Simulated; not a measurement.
Run on LiH (Fm-3m, 2 atoms in the cell): dielectric-response calculation.

Level of theory: PBE (plane waves, PAW).

```yaml
crystal:
  lattice:
    - [0.00000, 2.05020, 2.05020]
    - [2.05020, 0.00000, 2.05020]
    - [2.05020, 2.05020, 0.00000]
  atoms:
    - { symbol: Li, position: [0.00000, 0.00000, 0.00000] }
    - { symbol: H, position: [0.50000, 0.50000, 0.50000] }
```

Reference input (self-consistent single point, DFT, PBE, plane waves, default PAW files): basis.ecutwfc = 420 eV; kpoints.mp_grid.grid = 10 10 10; hamiltonian.xc = pbe; hamiltonian.pseudopotentials = {kind: paw} (the program's default PAW files); scf.occupations.method = fermi_dirac; scf.occupations.width = 0.05 eV. This run's input differs from it in these lines:

Input:
```diff
@@ -12,3 +12,3 @@
 kpoints:
-  mp_grid: { grid: [10, 10, 10] }
+  mp_grid: { grid: [7, 7, 7] }
 hamiltonian:
@@ -17,7 +17,4 @@
 scf:
-  occupations: { method: fermi_dirac, width: 0.05 }
-output:
-  forces: true
-  eigenvalues: true
-  stress: true
+  occupations: { method: fixed }
+dielectric: {}
```

Output, abridged:

```
SCF iter   1: F=—  HF=-221.383243 eV  |F-HF|=—  |Δ(HF+E_count)|=         —  Δρ=9.04e-4  dr2=7.11e-5  ethr=1.77e-3  ⟨swp⟩=3.5  Hψ=1659  notcnv=0  defer=66
all-band conjugate gradients solve this SCF's bands
preconditioner: auto → none
SCF iter   2: F=—  HF=-221.383252 eV  |F-HF|=—  |Δ(HF+E_count)|=   9.35e-6  Δρ=3.74e-4  dr2=1.03e-5  ethr=1.78e-6  ⟨swp⟩=2.0  Hψ=646  notcnv=0  defer=72
SCF iter   3: F=—  HF=-221.383266 eV  |F-HF|=—  |Δ(HF+E_count)|=   1.41e-5  Δρ=5.89e-5  dr2=3.59e-7  ethr=2.57e-7  ⟨swp⟩=2.0  Hψ=351  notcnv=0  defer=66
SCF iter   4: F=—  HF=-221.383266 eV  |F-HF|=—  |Δ(HF+E_count)|=   5.07e-7  Δρ=3.17e-6  dr2=7.42e-10  ethr=8.98e-9  ⟨swp⟩=2.0  Hψ=282  notcnv=0
iter 5 did not close the SCF: its close was put off for the readings that it lacked (scf_convergence_deferred on its scf_iter line)
SCF iter   5: F=-221.383266 eV  HF=-221.383266 eV  |F-HF|=1.91e-11  |Δ(HF+E_count)|=  7.29e-10  Δρ=5.36e-7  dr2=5.21e-11  ethr=1.85e-11  ⟨swp⟩=2.5  Hψ=307  notcnv=0
SCF iter   6: F=-221.383266 eV  HF=-221.383266 eV  |F-HF|=2.84e-14  |Δ(HF+E_count)|=  9.98e-12  Δρ=6.23e-8  dr2=7.24e-13  ethr=1.30e-12  ⟨swp⟩=2.0  Hψ=1148  notcnv=0
SCF 1 converged in 6 iterations: F = -221.383266 eV  dr2 = 7.24e-13
DFPT response loops at Γ: preconditioner auto → none (the input reference at scf.mixing.eps_inf says where Resta's filter doesn't serve); β = 0.50 …
── the response to a field inside a basis, on 10×10×10 k-points: an SCF that follows is theirs, and a resumed run solves both again ──
Crystal: 2 atoms, lattice volume = 17.235 Å³
Bands: 3, of which v1, the nominal top of the filled ones, is band 2 counted from 1 (1 counted from 0)
k-points: 110 of 1000 (irreducible under 12 space group operations)
Initial density: handed on by an earlier stage of this run
Initial wavefunctions: pseudopotential atomic-orbital guess (no wavefunctions were taken with the density)
Eigensolver: Dense (110 Hₖ)
   [... lines left out ...]
Free energy (F): -221.383266 eV
Fermi energy:    0.279203 eV
   [... lines left out ...]
        -0.00000   -0.00000    1.02704
    site 1:
        -1.02704   -0.00000   -0.00000
         0.00000   -1.02704   -0.00000
         0.00000    0.00000   -1.02704
  Z* charge neutrality: 3.198e-4 e pre-enforcement
  solved inside a basis spanned on kpoints, on 10×10×10 k-points, its susceptibility summed on 12×12×12 …
```

The ground state converged in 6 SCF iterations; a second SCF, for the response on its denser mesh, took 3 more.

Summary of the result:
| Item | Value |
|---|---|
| Free energy E − TS (on the zero of these files) | -221.3833 eV |
| Highest valence level on the 7×7×7 mesh (on the code's own zero) | 0.28 eV |
| Gap on the 7×7×7 mesh, too wide since an odd mesh misses the X point (10×10×10 gives 3.03 eV) | 3.50 eV |
| ε∞, ions clamped, response solved on 10×10×10 k-points and summed on 12×12×12 (xx, yy, zz) | 4.26, 4.26, 4.26 |
| Born charges from the same response (mean of the diagonal, e) | Li 1.03, H -1.03 |

The starting cell has typed, rounded lattice constants, without a prior relaxation at this level. Its lattice was rescaled by up to half a per cent.
